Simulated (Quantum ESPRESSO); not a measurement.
**Quantum ESPRESSO run on P (Cmce, 4 atoms in the cell): self-consistent single point**

Computed with PBE, PSlibrary PAW (PBE) pseudopotentials (plane waves; Quantum ESPRESSO).

The input file:

```fortran
&control
 calculation = 'scf'
 outdir = './work'
 pseudo_dir = './'
 verbosity = 'high'
 tprnfor = .true.
 tstress = .true.
/
&system
 ibrav = 0
 nat = 4
 ntyp = 1
 ecutwfc = 40
 ecutrho = 240
 occupations = 'smearing'
 smearing = 'gauss'
 degauss = 0.0099958
/
&electrons
 conv_thr = 1.0d-10
/
ATOMIC_SPECIES
P     30.9738  P.pbe-n-kjpaw_psl.1.0.0.UPF
ATOMIC_POSITIONS angstrom
P     1.64758000    1.04765260    4.13966022
P     1.64758000   -1.04765260    0.40352578
P     1.64758000    4.41684040    1.86806722
P     1.64758000   -4.41684040    2.67511878
K_POINTS automatic
8 8 6  0 0 0
CELL_PARAMETERS angstrom
   1.64758000    -5.46449300     0.00000000
   1.64758000     5.46449300     0.00000000
   0.00000000     0.00000000     4.54318600
```

Output (repeated stretches shortened):

```
     file P.pbe-n-kjpaw_psl.1.0.0.UPF: wavefunction(s)  3S 3P renormalized
     Message from routine setup:
     using ibrav=0 with symmetry is DISCOURAGED, use correct ibrav instead
     G-vector sticks info
     --------------------
     sticks:   dense  smooth     PW     G-vecs:    dense   smooth      PW
     Sum        1233     821    283                34687    18887    3771

     bravais-lattice index     =            0
     lattice parameter (alat)  =      10.7856  a.u.
     unit-cell volume          =     552.0565 (a.u.)^3
     number of atoms/cell      =            4
     number of atomic types    =            1
     number of electrons       =        20.00
     number of Kohn-Sham states=           14
     kinetic-energy cutoff     =      40.0000  Ry
     charge density cutoff     =     240.0000  Ry
     scf convergence threshold =      1.0E-10
     mixing beta               =       0.7000
     number of iterations used =            8  plain     mixing
     Exchange-correlation= SLA  PW   PBX  PBC
                           (   1   4   3   4   0   0   0)

     crystal axes: (cart. coord. in units of alat)
               a(1) = (   0.288671  -0.957428   0.000000 )
               a(2) = (   0.288671   0.957428   0.000000 )
               a(3) = (   0.000000   0.000000   0.796007 )

     reciprocal axes: (cart. coord. in units 2 pi/alat)
               b(1) = (  1.732076 -0.522232  0.000000 )
               b(2) = (  1.732076  0.522232 -0.000000 )
               b(3) = ( -0.000000  0.000000  1.256270 )

     ./P.pbe-n-kjpaw_psl.1.0.0.UPF
     Pseudo is Projector augmented-wave + core cor, Zval =  5.0
     Shape of augmentation charge: PSQ
     Using radial grid of 1147 points,  6 beta functions with:
     Q(r) pseudized with 0 coefficients

     atomic species   valence    mass     pseudopotential
     P                 5.00    30.97380     P ( 1.00)

      8 Sym. Ops., with inversion, found ( 4 have fractional translation)

   Cartesian axes

     site n.     atom                  positions (alat units)
         1        P      tau(   1) = (   0.2886709   0.1835582   0.7253058  )
         2        P      tau(   2) = (   0.2886709  -0.1835582   0.0707014  )
         3        P      tau(   3) = (   0.2886709   0.7738702   0.3273022  )
         4        P      tau(   4) = (   0.2886709  -0.7738702   0.4687049  )

   Crystallographic axes

     site n.     atom                  positions (cryst. coord.)
         1        P      tau(   1) = (  0.4041400  0.5958600  0.9111800  )
         2        P      tau(   2) = (  0.5958600  0.4041400  0.0888200  )
         3        P      tau(   3) = (  0.0958600  0.9041400  0.4111800  )
         4        P      tau(   4) = (  0.9041400  0.0958600  0.5888200  )

     number of k points=    84  Gaussian smearing, width (Ry)=  0.0100
                       cart. coord. in units 2pi/alat
        k(    1) = (   0.0000000   0.0000000   0.0000000), wk =   0.0052083
        k(    2) = (   0.0000000   0.0000000   0.2093784), wk =   0.0104167
        k(    3) = (   0.0000000   0.0000000   0.4187567), wk =   0.0104167
   [... 81 lines left out ...]

     Dense  grid:    34687 G-vectors     FFT dimensions: (  54,  54,  48)

     Smooth grid:    18887 G-vectors     FFT dimensions: (  48,  48,  36)

     Initial potential from superposition of free atoms

     starting charge      19.9994, renormalised to      20.0000

     Self-consistent Calculation

     iteration #  1     ecut=    40.00 Ry     beta= 0.70
     Davidson diagonalization with overlap

---- Real-time Memory Report at c_bands before calling an iterative solver
           152 MiB given to the printing process from OS
            75 MiB allocation reported by mallinfo(arena+hblkhd)
------------------
     ethr =  1.00E-02,  avg # of iterations =  3.8

     Threshold (ethr) on eigenvalues was too large:
     Diagonalizing with lowered threshold

     Davidson diagonalization with overlap

---- Real-time Memory Report at c_bands before calling an iterative solver
           200 MiB given to the printing process from OS
            85 MiB allocation reported by mallinfo(arena+hblkhd)
------------------
     ethr =  2.87E-04,  avg # of iterations =  4.0

     total energy              =    -222.13485620 Ry
     estimated scf accuracy    <       0.06054143 Ry

     iteration #  2     ecut=    40.00 Ry     beta= 0.70
     Davidson diagonalization with overlap

---- Real-time Memory Report at c_bands before calling an iterative solver
           202 MiB given to the printing process from OS
            88 MiB allocation reported by mallinfo(arena+hblkhd)
------------------
     ethr =  3.03E-04,  avg # of iterations =  1.1

     total energy              =    -222.13726224 Ry
     estimated scf accuracy    <       0.00324607 Ry

     iteration #  3     ecut=    40.00 Ry     beta= 0.70
     Davidson diagonalization with overlap

---- Real-time Memory Report at c_bands before calling an iterative solver
           203 MiB given to the printing process from OS
            88 MiB allocation reported by mallinfo(arena+hblkhd)
------------------
     ethr =  1.62E-05,  avg # of iterations =  5.6

     total energy              =    -222.13776639 Ry
     estimated scf accuracy    <       0.00005790 Ry

   [... 4 blocks of this kind left out ...]

     iteration #  8     ecut=    40.00 Ry     beta= 0.70
     Davidson diagonalization with overlap

---- Real-time Memory Report at c_bands before calling an iterative solver
           207 MiB given to the printing process from OS
            91 MiB allocation reported by mallinfo(arena+hblkhd)
------------------
     ethr =  4.91E-12,  avg # of iterations =  3.3

     total energy              =    -222.13780061 Ry
     estimated scf accuracy    <          1.1E-10 Ry

     iteration #  9     ecut=    40.00 Ry     beta= 0.70
     Davidson diagonalization with overlap

---- Real-time Memory Report at c_bands before calling an iterative solver
           207 MiB given to the printing process from OS
            92 MiB allocation reported by mallinfo(arena+hblkhd)
------------------
     ethr =  5.52E-13,  avg # of iterations =  2.6

     End of self-consistent calculation

          k = 0.0000 0.0000 0.0000 (  2383 PWs)   bands (ev):

    -9.0258  -6.2768  -2.9896   0.0397   1.8822   1.9304   2.7341   4.0358
     4.2293   5.6140   7.3828   7.8091   8.6867   9.6264

     occupation numbers
     1.0000   1.0000   1.0000   1.0000   1.0000   1.0000   1.0000   1.0000
     1.0000   1.0000   0.0000   0.0000   0.0000   0.0000

          k = 0.0000 0.0000 0.2094 (  2355 PWs)   bands (ev):

    -8.8840  -6.5090  -2.9646  -0.2391   1.5626   2.4797   2.8374   4.1516
     4.7307   4.8405   7.8469   8.4586   8.4641   9.4846

     occupation numbers
     1.0000   1.0000   1.0000   1.0000   1.0000   1.0000   1.0000   1.0000
     1.0000   1.0000   0.0000   0.0000   0.0000   0.0000

   [... 82 blocks of this kind left out ...]

     the Fermi energy is     6.8907 ev

!    total energy              =    -222.13780061 Ry
     estimated scf accuracy    <          2.4E-12 Ry
     smearing contrib. (-TS)   =      -0.00002955 Ry
     internal energy E=F+TS    =    -222.13777105 Ry

     The total energy is F=E-TS. E is the sum of the following terms:
     one-electron contribution =       5.48079418 Ry
     hartree contribution      =       7.33285023 Ry
     xc contribution           =     -17.42841435 Ry
     ewald contribution        =     -49.48377674 Ry
     one-center paw contrib.   =    -168.03922439 Ry
      -> PAW hartree energy AE =      27.83343954 Ry
      -> PAW hartree energy PS =     -27.70945801 Ry
      -> PAW xc energy AE      =    -182.57065510 Ry
      -> PAW xc energy PS      =      14.40744919 Ry
      -> total E_H with PAW    =       7.45683176 Ry
      -> total E_XC with PAW   =    -185.59162026 Ry

     convergence has been achieved in   9 iterations

     Forces acting on atoms (cartesian axes, Ry/au):

     atom    1 type  1   force =     0.00000000    0.00682959    0.01166479
     atom    2 type  1   force =     0.00000000   -0.00682959   -0.01166479
     atom    3 type  1   force =     0.00000000   -0.00682959    0.01166479
     atom    4 type  1   force =     0.00000000    0.00682959   -0.01166479

     Total force =     0.027034     Total SCF correction =     0.000001

          total   stress  (Ry/bohr**3)                   (kbar)     P=       20.51
   0.00012927   0.00000000   0.00000000           19.02        0.00        0.00
  -0.00000000   0.00013605   0.00000000           -0.00       20.01        0.00
   0.00000000   0.00000000   0.00015300            0.00        0.00       22.51

   JOB DONE.
```

The run converged in 9 iterations.

The starting cell comes from a database of computed structures (which also holds hypothetical and non-ambient phases and stackings), without a prior relaxation at this level. Its lattice was rescaled by a random factor within 2.5 % of one.

Cost on one core of a shared machine: roughly 2 min.
